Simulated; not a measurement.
Response to strain in Cs2AgBiBr6

Take Cs2AgBiBr6 (space group Fm-3m, No. 225; a = 11.479 Å) as the base.

Strains are applied to the cell and any free atomic positions relax.

The values are results of PBE (plane waves to 420 eV, PAW, no spin-orbit coupling), not measurements.

| case | band gap | hole mass | volume per atom |
|---|---|---|---|
| base | 1.33 eV | 0.21 mₑ along k, 0.82 mₑ across (at X) | 37.81 Å³ |
| isotropic strain +0.75 % | 1.36 eV | 0.22 mₑ along k, 0.85 mₑ across (at X) | 38.67 Å³ |
| isotropic strain +1.50 % | 1.40 eV | 0.23 mₑ along k, 0.90 mₑ across (at X) | 39.54 Å³ |
| isotropic strain +2.25 % | 1.44 eV | 0.24 mₑ along k, 0.95 mₑ across (at X) | 40.43 Å³ |
| isotropic strain +3.00 % | ___ | ___ | 41.32 Å³ |

**Question.** Complete the table.

**Answer.** 
- isotropic strain +3.00 %, band gap: 1.47 eV
- isotropic strain +3.00 %, hole mass: 0.25 mₑ along k, 1.0 mₑ across (at X)

With Bi present, leaving out spin-orbit coupling can change the band edges. Masses are band curvatures over ±0.01 Å⁻¹ around the edge. Along k means along the line from Γ to the band edge. Whether these cells are dynamically stable was not tested.

The program is a quantum-chemistry and plane-wave code.
